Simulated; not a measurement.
Band-edge transport in semiconductors and insulators: HgO (Pnma) under several functionals (unnamed code without spin-orbit coupling). The PBE cell:

```
CELL_PARAMETERS angstrom
      6.67057     0.00000     0.00000
      0.00000     5.63232     0.00000
      0.00000     0.00000     3.63511
ATOMIC_POSITIONS crystal
  Hg 0.61411 0.75000 0.74736
  Hg 0.38589 0.25000 0.25264
  Hg 0.88589 0.25000 0.24736
  Hg 0.11411 0.75000 0.75264
  O  0.86266 0.75000 0.07466
  O  0.13734 0.25000 0.92534
  O  0.63734 0.25000 0.57466
  O  0.36266 0.75000 0.42534
```

| Functional | cell relaxed with | volume (Å³/atom) | band gap | electron conductivity mass | hole conductivity mass | Seebeck coefficient, n-type 1e19 cm⁻³ |
|---|---|---|---|---|---|---|
| PBE | PBE+d3bj | 17.07 | 1.27 eV | 1.27 mₑ | 1.42 mₑ | -421 μV/K |
| PBEsol | PBEsol+d3bj | 15.52 | 1.16 eV | 1.04 mₑ | 1.22 mₑ | -417 μV/K |

For the band gap, PBE gives 1.27 eV and PBEsol 1.16 eV: PBE lies 9 % above.

The PBE and PBEsol rows stand on cells whose volumes differ by 10.0 %, so the difference holds the effect of the cell as well as that of the functional.

Masses are for dilute carriers at 300 K, harmonic means over directions unless an axis is named. Seebeck coefficients are for the stated density at 300 K, with one relaxation time for all states and whether or not that doping can be reached. Spin-orbit coupling is left out; without it the gap and masses of crystals with these elements can be far off.

Formula and space group known from diffraction (Crystallography Open Database), not checked to be the room-temperature form: HgO (Pnma). PBEsol with a dispersion correction tends to overbind, so the cell can be several per cent short, in bad cases over ten, which usually narrows a gap: HgO (Pnma).
